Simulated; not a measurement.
A run: Ge with a change (C on a Ge site); PBE, no spin-orbit coupling.

Input:

Input:
```yaml
crystal:
  lattice:
    - [0, 5.7616778024, 5.7616778024]
    - [5.7616778024, 0, 5.7616778024]
    - [5.7616778024, 5.7616778024, 0]
  atoms:
    - { symbol: C, position: [0.2586376413, 0.242919378, 0.2453039823] }
    - { symbol: Ge, position: [0.2489606198, 0.2457948922, 0.7495417576] }
    - { symbol: Ge, position: [0.2515840215, 0.743953893, 0.2490407716] }
    - { symbol: Ge, position: [0.2472719914, 0.7493110612, 0.7517377528] }
    - { symbol: Ge, position: [0.7480681558, 0.2569288247, 0.2454662668] }
    - { symbol: Ge, position: [0.7526639993, 0.2455227439, 0.7499730081] }
    - { symbol: Ge, position: [0.7516118581, 0.7506988188, 0.2499554726] }
    - { symbol: Ge, position: [0.7525732053, 0.754326291, 0.746577787] }
    - { symbol: Ge, position: [0.3802310564, 0.3739497961, 0.3684667967] }
    - { symbol: Ge, position: [0.3729184437, 0.37286565, 0.8777253709] }
    - { symbol: Ge, position: [0.3803608475, 0.8774691701, 0.3720100804] }
    - { symbol: Ge, position: [0.3744238007, 0.8828984692, 0.8702387257] }
    - { symbol: Ge, position: [0.874180517, 0.3789409476, 0.3742792884] }
    - { symbol: Ge, position: [0.8735111343, 0.3771437795, 0.8713613718] }
    - { symbol: Ge, position: [0.8744836063, 0.8712396593, 0.376934811] }
    - { symbol: Ge, position: [0.8757547356, 0.8723624432, 0.8785750181] }
basis: { ecutwfc: 420, ecutrho_ratio: 4, xc_grid: 2, fft_grid_basis: typed }
kpoints: { mp_grid: { grid: [5, 5, 5] } }
hamiltonian:
  xc: pbe
  dispersion: none
  pseudopotentials: { kind: paw }
scf: { occupations: { method: fermi_dirac, width: 0.05 }, convergence: { dr2_threshold: 0.0000000016 } }
relax: { f_tol: 0.02, max_steps: 45 }
output: { forces: true, stress: true }
checkpoint: { write: state.ck, write_every: 1000 }
```

Output (explanatory and most iteration lines left out):

```
Relaxation: its limit of steps is 45 (relax.max_steps)
Pseudopotential: C, paw, valence charge 4
Pseudopotential: Ge, paw, valence charge 14
Crystal: 16 atoms, lattice volume = 382.540 Å³
Basis set: ecut = 420 eV, 7391 PW (Γ), exchange–correlation on 120×120×120 points (8 copies of the dense FFT grid, shifted against one another)
Bands: 129, of which v1, the nominal top of the filled ones, is band 107 counted from 1 (106 counted from 0)
Symmetry: 1 space group operations
Space group: P1 (ITA 1), of the structure as read, at distance tolerance 7.3e-5 Å
k-points: 63 of 125 (time reversal used)
Functional: x = pbe(κ = 0.804, μ = 0.2195149727645171), c = pbe(β = 0.06672455060314922)
SCF iter   1: F=—  HF=-64671.438047 eV  |F-HF|=—  |Δ(HF+E_count)|=         —  Δρ=2.20e-3  dr2=5.23e-2  ethr=1.77e-3  ⟨swp⟩=6.0  Hψ=28689  notcnv=0  defer=82
SCF iter   2: F=—  HF=-64671.428794 eV  |F-HF|=—  |Δ(HF+E_count)|=   9.25e-3  Δρ=1.05e-3  dr2=1.12e-2  ethr=2.44e-5  ⟨swp⟩=2.0  Hψ=11306  notcnv=0  defer=788
SCF 1 converged in 9 iterations: F = -64671.426438 eV  dr2 = 5.03e-10
relax step   1: F+E_penalty+E_count = -64671.42643846 eV  Δ(F+E_penalty+E_count) = +0.000e0 eV  max|allowed force component| = 1.431e0 eV/Å  Δτ_max = 0.0000 Å  (9 SCF iters, accepted)
Crystal: 16 atoms, lattice volume = 382.540 Å³
SCF iter   1: F=—  HF=-64672.424131 eV  |F-HF|=—  |Δ(HF+E_count)|=         —  Δρ=8.16e-3  dr2=2.54e-1  ethr=1.15e-4  ⟨swp⟩=1.1  Hψ=25594  notcnv=0  defer=769
SCF iter   2: F=—  HF=-64672.391306 eV  |F-HF|=—  |Δ(HF+E_count)|=   3.28e-2  Δρ=2.70e-3  dr2=7.57e-2  ethr=1.15e-4  ⟨swp⟩=3.0  Hψ=10574  notcnv=0  defer=769
SCF 2 converged in 9 iterations: F = -64672.373210 eV  dr2 = 7.69e-10
relax step   2: F+E_penalty+E_count = -64672.37321030 eV  Δ(F+E_penalty+E_count) = -9.468e-1 eV  max|allowed force component| = 5.115e-1 eV/Å  Δτ_max = 0.1950 Å  (9 SCF iters, accepted)
Crystal: 16 atoms, lattice volume = 382.540 Å³
SCF iter   1: F=—  HF=-64672.482926 eV  |F-HF|=—  |Δ(HF+E_count)|=         —  Δρ=4.47e-3  dr2=7.59e-2  ethr=2.45e-4  ⟨swp⟩=5.6  Hψ=15603  notcnv=0  defer=774
SCF iter   2: F=—  HF=-64672.482335 eV  |F-HF|=—  |Δ(HF+E_count)|=   5.91e-4  Δρ=2.28e-3  dr2=5.06e-2  ethr=3.55e-5  ⟨swp⟩=2.3  Hψ=12062  notcnv=0  defer=756
SCF 3 converged in 9 iterations: F = -64672.471480 eV  dr2 = 3.83e-10
relax step   3: F+E_penalty+E_count = -64672.47147962 eV  Δ(F+E_penalty+E_count) = -9.827e-2 eV  max|allowed force component| = 8.535e-2 eV/Å  Δτ_max = 0.0926 Å  (9 SCF iters, accepted)
Crystal: 16 atoms, lattice volume = 382.540 Å³
SCF iter   1: F=—  HF=-64672.474164 eV  |F-HF|=—  |Δ(HF+E_count)|=         —  Δρ=6.71e-4  dr2=1.79e-3  ethr=1.34e-5  ⟨swp⟩=3.2  Hψ=12817  notcnv=0  defer=752
SCF iter   2: F=—  HF=-64672.473977 eV  |F-HF|=—  |Δ(HF+E_count)|=   1.87e-4  Δρ=2.08e-4  dr2=4.60e-4  ethr=8.38e-7  ⟨swp⟩=2.0  Hψ=11412  notcnv=0  defer=752
SCF 4 converged in 7 iterations: F = -64672.473823 eV  dr2 = 5.38e-10
relax step   4: F+E_penalty+E_count = -64672.47382287 eV  Δ(F+E_penalty+E_count) = -2.343e-3 eV  max|allowed force component| = 5.216e-2 eV/Å  Δτ_max = 0.0165 Å  (7 SCF iters, accepted)
Crystal: 16 atoms, lattice volume = 382.540 Å³
SCF iter   1: F=—  HF=-64672.474537 eV  |F-HF|=—  |Δ(HF+E_count)|=         —  Δρ=2.47e-4  dr2=1.94e-4  ethr=1.34e-6  ⟨swp⟩=2.7  Hψ=12700  notcnv=0  defer=760
SCF iter   2: F=—  HF=-64672.474522 eV  |F-HF|=—  |Δ(HF+E_count)|=   1.47e-5  Δρ=5.47e-5  dr2=3.75e-5  ethr=9.06e-8  ⟨swp⟩=2.0  Hψ=11060  notcnv=0  defer=760
SCF 5 converged in 6 iterations: F = -64672.474465 eV  dr2 = 7.49e-10
relax step   5: F+E_penalty+E_count = -64672.47446480 eV  Δ(F+E_penalty+E_count) = -6.419e-4 eV  max|allowed force component| = 1.047e-3 eV/Å  Δτ_max = 0.0063 Å  (6 SCF iters, accepted)
SCF converged after 6 iterations
[...]
  atom   5  Ge     0.00104717     0.00006610     0.00008943
  atom   6  Ge     0.00046452    -0.00011041     0.00056465
  atom   7  Ge    -0.00029345    -0.00025210     0.00008903
  atom   8  Ge    -0.00014196     0.00030676    -0.00031118
  atom   9  Ge    -0.00005313    -0.00068022    -0.00011968
  atom  10  Ge    -0.00005343    -0.00028410    -0.00020243
  atom  11  Ge     0.00000533     0.00060124    -0.00004129
  atom  12  Ge    -0.00013278    -0.00000748     0.00006195
  atom  13  Ge     0.00021496    -0.00002288    -0.00007639
  atom  14  Ge    -0.00035095     0.00066257    -0.00030657
  atom  15  Ge    -0.00031144    -0.00029409    -0.00033858
  atom  16  Ge     0.00002302    -0.00053468     0.00012441
--- Stress (GPa, compression-positive) ---
       -3.725742      -0.000603      -0.000146
       -0.000603      -3.725751      -0.000696
       -0.000146      -0.000696      -3.725718
  P = ⅓ Tr σ = -3.7257 GPa (-37.257 kbar)
--- Relaxed structure (5 steps of the walk, 5 accepted, 0 SCFs on fresh bases) ---
  atoms:
    - { symbol: C, position: [0.2510826778615708, 0.24979397334619124, 0.2485817241036387] }
    - { symbol: Ge, position: [0.2508633534924, 0.249614738956436, 0.7487671000820755] }
    - { symbol: Ge, position: [0.25092417036207637, 0.7499208284076484, 0.24840949393460643] }
    - { symbol: Ge, position: [0.2509422268304746, 0.749908774392458, 0.7487111761487212] }
    - { symbol: Ge, position: [0.7512738985104985, 0.2496077953903693, 0.24835733842846242] }
    - { symbol: Ge, position: [0.7512468810772621, 0.24955896442584852, 0.7487343680218904] }
    - { symbol: Ge, position: [0.7512306659363965, 0.7499184999116064, 0.2484595418088008] }
    - { symbol: Ge, position: [0.7510491762284486, 0.7498284941113509, 0.7485712502953886] }
    - { symbol: Ge, position: [0.3627998659406475, 0.36144656433519395, 0.36029441391318834] }
    - { symbol: Ge, position: [0.3627807036729113, 0.36144624850010704, 0.91350017886904] }
    - { symbol: Ge, position: [0.36276132929610017, 0.9147146386568784, 0.36024543034521705] }
    - { symbol: Ge, position: [0.3739085538341441, 0.8754934161475075, 0.8742878091570654] }
    - { symbol: Ge, position: [0.9160072093908652, 0.36145037718547635, 0.36026156386696695] }
    - { symbol: Ge, position: [0.8767411670136509, 0.3726926516792224, 0.8742355229835506] }
    - { symbol: Ge, position: [0.8768054553851391, 0.8754926442416834, 0.37143631857835424] }
    - { symbol: Ge, position: [0.8768182991674134, 0.8754372081120205, 0.8743350312630325] }
```

In so small a cell the defect repeats every few ångströms: this is an ordered compound, not a dilute defect. All final runs are without spin polarisation. The cell was made from Ge in the diamond structure (space group Fd-3m, No. 227) by this change: C on a Ge site. The defect cell is not spin-polarised.
